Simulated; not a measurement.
```cif
data_GaP
_chemical_formula_sum 'Ga1 P1'
_space_group_name_H-M_alt 'P 1'
_space_group_IT_number 1
_cell_length_a 3.85488
_cell_length_b 3.85488
_cell_length_c 3.85488
_cell_angle_alpha 60.000
_cell_angle_beta 60.000
_cell_angle_gamma 60.000
loop_
_space_group_symop_operation_xyz
  'x, y, z'
loop_
_atom_site_label
_atom_site_type_symbol
_atom_site_fract_x
_atom_site_fract_y
_atom_site_fract_z
_atom_site_occupancy
Ga1 Ga 0.00000 0.00000 0.00000 1
P1 P 0.25000 0.25000 0.25000 1
```

Levels: band masses from r2SCAN with spin-orbit coupling, rigid bands run with an electronic-structure code; dielectric response from PBEsol run with an electronic-structure code.

How strongly do carriers couple to polar optical modes here, and what mobility does that allow at 300 K?

electrons: mass 0.34 mₑ, α = 0.145, about 1250 cm²/(V·s) by the iterated Boltzmann equation for weak coupling; holes: mass 0.48 mₑ, α = 0.173, about 740 cm²/(V·s) by the iterated Boltzmann equation for weak coupling (ε∞ 10.6, static ε 12.6, LO 48 meV).

Model: isotropic Fröhlich coupling of one parabolic band to one effective longitudinal optical (LO) phonon, from the dielectric constants and phonon modes at the zone centre, chosen so that α equals the sum over the polar modes. Acoustic, nonpolar, intervalley and impurity scattering are left out, and they lower the mobility further; with several valleys or bands the averaged mass is a rough stand-in. Semilocal functionals tend to overestimate ε∞, which makes α low and the mobility high.
